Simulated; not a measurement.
Base system: BeSe in the zinc blende structure (space group F-43m, No. 216; a = 5.129 Å).

Now apply this change: every Se is replaced by Te; the structure is relaxed again.

Levels (PAW): PBEsol (420 eV, no SOC); HSE06+SOC (420 eV, noncollinear with spin-orbit coupling).

The geometry is relaxed with PBEsol.

* **PBEsol band gap**: 1.84 eV
* **PBEsol valence-band top at Γ**: 0.00, 0.00, 0.00 eV

Q: Predict the band gap and valence-band top at Γ from HSE06+SOC.

A: The band gap goes up by 0.47 eV, from 1.84 eV to 2.31 eV; the valence-band top at Γ (three highest Kramers pairs, from the VBM) becomes 0.00, 0.00, -1.01 eV (PBEsol: 0.00, 0.00, 0.00 eV). The threefold valence maximum splits by Δso ≈ 1.01 eV.

Single points use the geometry relaxed with PBEsol. HSE06 was sampled on its mesh, a few special points and the semilocal edge points, so its gap is an upper bound. Differences between runs with and without spin-orbit coupling are approximate. With Te present, leaving out spin-orbit coupling can change the band edges. No phonon test of stability was made.
